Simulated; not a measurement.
**Mo: alloy series**

Start from Mo in the bcc (W type) structure (space group Im-3m, No. 229; a = 3.130 Å).

The other end (x = 1) is Pb in the bcc (W type) structure (space group Im-3m, No. 229; a model cell, its experimental status unchecked): 30.01 Å³/atom, gap zero; this end may not be an ambient phase.

Pb replaces a fraction x of Mo; each row is one arrangement (x, atoms in the cell, starting space group or random), fully relaxed.

The values are results of plane-wave PAW DFT at the PBEsol level (unnamed code 420 eV), scalar-relativistic without spin-orbit coupling, not measurements.

Notes on the quantities. mixing energy: to 0.01 eV only: unlike meshes or grids; against an end that may be hypothetical.

| variant | mixing energy | volume per atom |
|---|---|---|
| base | – | 15.33 Å³ |
| x(Pb) = 0.25, 4 atoms, P4/mmm | +0.51 eV/atom | 17.27 Å³ |
| x(Pb) = 0.333, 3 atoms, I4/mmm | +0.49 eV/atom | 17.71 Å³ |
| x(Pb) = 0.667, 3 atoms, I4/mmm | +0.58 eV/atom | 21.52 Å³ |
| x(Pb) = 0.75, 4 atoms, P2/m | +0.68 eV/atom | 24.43 Å³ |

Each cell is one ordered arrangement of few atoms, which overstates ordering effects compared with a random alloy. No phonon test of stability was made. The final runs are not spin-polarised. Mo3Pb, MoPb2 and MoPb3 have a high density of states at the Fermi level and may be magnetic at this level. This is not the structure that Pb has at room temperature and ambient pressure.
